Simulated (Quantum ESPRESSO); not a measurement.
Output of a Quantum ESPRESSO run (abridged):

```
     Message from routine setup:
     using ibrav=0 with symmetry is DISCOURAGED, use correct ibrav instead
     G-vector sticks info
     --------------------
     sticks:   dense  smooth     PW     G-vecs:    dense   smooth      PW
     Sum        2477    2477    673                92973    92973   13133

     bravais-lattice index     =            0
     lattice parameter (alat)  =      10.5516  a.u.
     unit-cell volume          =    1174.7654 (a.u.)^3
     number of atoms/cell      =            5
     number of atomic types    =            3
     number of electrons       =        40.00
     number of Kohn-Sham states=           28
     kinetic-energy cutoff     =      70.0000  Ry
     charge density cutoff     =     280.0000  Ry
     scf convergence threshold =      1.0E-08
     mixing beta               =       0.7000
     number of iterations used =            8  plain     mixing
     Exchange-correlation= PBESOL
                           (   1   4  10   8   0   0   0)

     crystal axes: (cart. coord. in units of alat)
               a(1) = (   1.000000   0.000000   0.000000 )
               a(2) = (   0.000000   1.000000   0.000000 )
               a(3) = (   0.000000   0.000000   1.000000 )

     reciprocal axes: (cart. coord. in units 2 pi/alat)
               b(1) = (  1.000000  0.000000  0.000000 )
               b(2) = (  0.000000  1.000000  0.000000 )
               b(3) = (  0.000000  0.000000  1.000000 )

     ./Cs.upf
     Pseudo is Norm-conserving + core correction, Zval =  9.0
     Using radial grid of 2384 points,  8 beta functions with:

     ./Ca.upf
     Pseudo is Norm-conserving + core correction, Zval = 10.0
     Using radial grid of 1746 points,  6 beta functions with:

     ./Br.upf
     Pseudo is Norm-conserving + core correction, Zval =  7.0
     Using radial grid of 1098 points,  6 beta functions with:

     atomic species   valence    mass     pseudopotential
     Cs                9.00   132.90550     Cs( 1.00)
     Ca               10.00    40.07800     Ca( 1.00)
     Br                7.00    79.90400     Br( 1.00)

     48 Sym. Ops., with inversion, found

   Cartesian axes

     site n.     atom                  positions (alat units)
         1        Cs     tau(   1) = (   0.0000000   0.0000000   0.0000000  )
         2        Ca     tau(   2) = (   0.5000000   0.5000000   0.5000000  )
         3        Br     tau(   3) = (   0.5000000   0.0000000   0.5000000  )
         4        Br     tau(   4) = (   0.0000000   0.5000000   0.5000000  )
         5        Br     tau(   5) = (   0.5000000   0.5000000   0.0000000  )

     number of k points=     4
                       cart. coord. in units 2pi/alat
        k(    1) = (   0.0000000   0.0000000   0.0000000), wk =   0.0740741
        k(    2) = (   0.0000000   0.0000000   0.3333333), wk =   0.4444444
        k(    3) = (   0.0000000   0.3333333   0.3333333), wk =   0.8888889
        k(    4) = (   0.3333333   0.3333333   0.3333333), wk =   0.5925926

     Dense  grid:    92973 G-vectors     FFT dimensions: (  60,  60,  60)

     Initial potential from superposition of free atoms

     starting charge      39.9587, renormalised to      40.0000

     Self-consistent Calculation

     iteration #  1     ecut=    70.00 Ry     beta= 0.70
     Davidson diagonalization with overlap
     ethr =  1.00E-02,  avg # of iterations =  9.5

     Threshold (ethr) on eigenvalues was too large:
     Diagonalizing with lowered threshold

     Davidson diagonalization with overlap
     ethr =  1.68E-04,  avg # of iterations =  7.5

     total energy              =    -219.03605293 Ry
     estimated scf accuracy    <       0.05914138 Ry

     iteration #  2     ecut=    70.00 Ry     beta= 0.70
     Davidson diagonalization with overlap
     ethr =  1.48E-04,  avg # of iterations =  5.0

     total energy              =    -219.04945129 Ry
     estimated scf accuracy    <       0.00667964 Ry

     iteration #  3     ecut=    70.00 Ry     beta= 0.70
     Davidson diagonalization with overlap
     ethr =  1.67E-05,  avg # of iterations =  8.2

     total energy              =    -219.05110042 Ry
     estimated scf accuracy    <       0.00037065 Ry

   [... 2 blocks of this kind left out ...]

     iteration #  6     ecut=    70.00 Ry     beta= 0.70
     Davidson diagonalization with overlap
     ethr =  1.24E-09,  avg # of iterations =  4.5

     total energy              =    -219.05121193 Ry
     estimated scf accuracy    <       0.00000002 Ry

     iteration #  7     ecut=    70.00 Ry     beta= 0.70
     Davidson diagonalization with overlap
     ethr =  4.39E-11,  avg # of iterations =  4.5

     End of self-consistent calculation

          k = 0.0000 0.0000 0.0000 ( 11633 PWs)   bands (ev):

   -35.8380 -16.9861 -16.9861 -16.9861 -16.8634 -10.4558 -10.0758 -10.0758
    -3.6797  -3.6797  -3.6797   0.8717   0.8717   0.8717   2.0891   2.0891
     2.0891   2.4944   2.4944   2.4944   7.2183   7.3379   7.3379   7.3379
     8.2558   8.2558   8.9101   8.9101

          k = 0.0000 0.0000 0.3333 ( 11592 PWs)   bands (ev):

   -35.8379 -17.0089 -16.9859 -16.9859 -16.8598 -10.3734 -10.0729 -10.0665
    -3.6608  -3.6608  -3.6521   0.6941   0.9577   0.9577   1.6783   1.8627
     1.8627   1.9336   2.3297   2.3297   7.4977   8.2725   8.2725   8.3375
     8.9181   8.9227   9.1676   9.3559

   [... 2 blocks of this kind left out ...]

     highest occupied, lowest unoccupied level (ev):     2.5563    7.2183

!    total energy              =    -219.05121195 Ry
     estimated scf accuracy    <          7.4E-10 Ry

     The total energy is the sum of the following terms:
     one-electron contribution =     -59.94140694 Ry
     hartree contribution      =      43.00579633 Ry
     xc contribution           =     -59.31901385 Ry
     ewald contribution        =    -142.79658748 Ry

     convergence has been achieved in   7 iterations

     Forces acting on atoms (cartesian axes, Ry/au):

     atom    1 type  1   force =     0.00000000    0.00000000    0.00000000
   [... zero for the other atoms too ...]

     Total force =     0.000000     Total SCF correction =     0.000000

          total   stress  (Ry/bohr**3)                   (kbar)     P=        7.15
   0.00004861   0.00000000   0.00000000            7.15        0.00        0.00
   0.00000000   0.00004861   0.00000000            0.00        7.15        0.00
   0.00000000   0.00000000   0.00004861            0.00        0.00        7.15

   JOB DONE.
```

Question: Reconstruct the input of this run.

Answer: Other spellings and defaults could give the same log, and not every line can be read from it. The input that was run (DFT, PBEsol, plane waves, PseudoDojo standard norm-conserving (PBESOL) pseudopotentials):

```fortran
&control
  calculation = 'scf'
  outdir = './work'
  pseudo_dir = './'
  tprnfor = .true.
  tstress = .true.
/
&system
  ibrav = 0
  nat = 5
  ntyp = 3
  ecutwfc = 70
  occupations = 'fixed'
  nbnd = 28
/
&electrons
  conv_thr = 1e-8
/
ATOMIC_SPECIES
Cs   132.9055  Cs.upf
Ca    40.0780  Ca.upf
Br    79.9040  Br.upf
CELL_PARAMETERS angstrom
   5.58365000     0.00000000     0.00000000
   0.00000000     5.58365000     0.00000000
   0.00000000     0.00000000     5.58365000
ATOMIC_POSITIONS crystal
Cs    0.00000000    0.00000000    0.00000000
Ca    0.50000000    0.50000000    0.50000000
Br    0.50000000    0.00000000    0.50000000
Br    0.00000000    0.50000000    0.50000000
Br    0.50000000    0.50000000    0.00000000
K_POINTS automatic
3 3 3  0 0 0
```

The starting cell comes from a database of computed structures (which also holds hypothetical and non-ambient phases and stackings), without a prior relaxation at this level. Its lattice was rescaled by a random factor within 2.5 % of one.
